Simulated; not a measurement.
A computed series for Li2S: response to strain

Take Li2S in the anti-fluorite structure (space group Fm-3m, No. 225; a = 5.706 Å) as the base. Axes: x, y, z lie along the cube axes.

Strains are applied to the cell and any free atomic positions relax.

All numbers come from PBE (plane waves to 420 eV, PAW, scalar-relativistic without spin-orbit coupling).

Notes on the quantities. energy relative to the base: free energy F.

| case | gap character | electron mass | energy relative to the base |
|---|---|---|---|
| base | – | 0.64 mₑ along k, 0.34 mₑ across (at X) | 0 meV/atom |
| uniaxial strain ε_zz = −3.00 % | indirect, Γ → M | 0.60 mₑ along k, 0.35 mₑ across (at X) | +3.8 meV/atom |
| uniaxial strain ε_zz = −2.00 % | indirect, Γ → M | 0.62 mₑ along k, 0.35 mₑ across (at X) | +1.7 meV/atom |
| uniaxial strain ε_zz = −1.50 % | indirect, Γ → M | 0.62 mₑ along k, 0.34 mₑ across (at X) | +0.9 meV/atom |
| uniaxial strain ε_zz = −1.00 % | indirect, Γ → M | 0.62 mₑ along k, 0.34 mₑ across (at X) | +0.4 meV/atom |
| uniaxial strain ε_zz = −0.50 % | indirect, Γ → M | 0.63 mₑ along k, 0.34 mₑ across (at X) | +0.1 meV/atom |
| uniaxial strain ε_zz = +0.50 % | indirect, Γ → X | 0.63 mₑ along k, 0.34 mₑ across (at X) | +0.1 meV/atom |
| uniaxial strain ε_zz = +1.00 % | indirect, Γ → X | 0.63 mₑ along k, 0.34 mₑ across (at X) | +0.4 meV/atom |
| uniaxial strain ε_zz = +2.00 % | indirect, Γ → X | 0.63 mₑ along k, 0.35 mₑ across (at X) | +1.6 meV/atom |
| uniaxial strain ε_zz = +2.50 % | indirect, Γ → X | 0.63 mₑ along k, 0.35 mₑ across (at X) | +2.5 meV/atom |

Masses are band curvatures over ±0.01 Å⁻¹ around the edge. Along k means along the line from Γ to the band edge. No phonon test of stability was made. k-point labels follow each cell's own Brillouin zone.

The program is a first-principles code.
